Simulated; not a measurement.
The structure below was relaxed with the program, PBEsol, PAW, cutoff 420 eV, no SOC.

```
Zn3N
1.0
    4.06698     0.00000     0.00000
    0.00000     4.06698     0.00000
    0.00000     0.00000     4.06698
N Zn
1 3
Direct
  0.00000   0.00000   0.00000
  0.50000   0.00000   0.00000
  0.00000   0.00000   0.50000
  0.00000   0.50000   0.00000
```

Find the space group and the Wyckoff positions.

Space group Pm-3m (No. 221); a = 4.067 Å, b = 4.067 Å, c = 4.067 Å, α = 90.00°, β = 90.00°, γ = 90.00°

```tsv
atom	site	symmetry	x	y	z
N	1a	m-3m	0.0000	0.0000	0.0000
Zn	3d	4/mm.m	0.0000	0.0000	0.5000
```

Describe the coordination.

The crystal has 4 atoms in its conventional cell. Cell: a = 4.0670 Å, b = 4.0670 Å, c = 4.0670 Å, α = 90.00°, β = 90.00°, γ = 90.00°. N is surrounded by 6 Zn at 2.033 Å (octahedral). Zn has 2 N at 2.033 Å and 8 Zn at 2.876 Å. (Neighbours: up to the widest gap in distance over summed covalent radii, below 1.35, at either atom; the Zn-Zn contacts are counted.)

No phonon test of stability was made. All final runs are without spin polarisation. An odd electron count without spin: Zn3N. The cell was made from Cu3N by this change: Cu → Zn; the result is a hypothetical phase, not in the database extracts checked. Zn3N is a metal in this run; no magnetic state was tried.
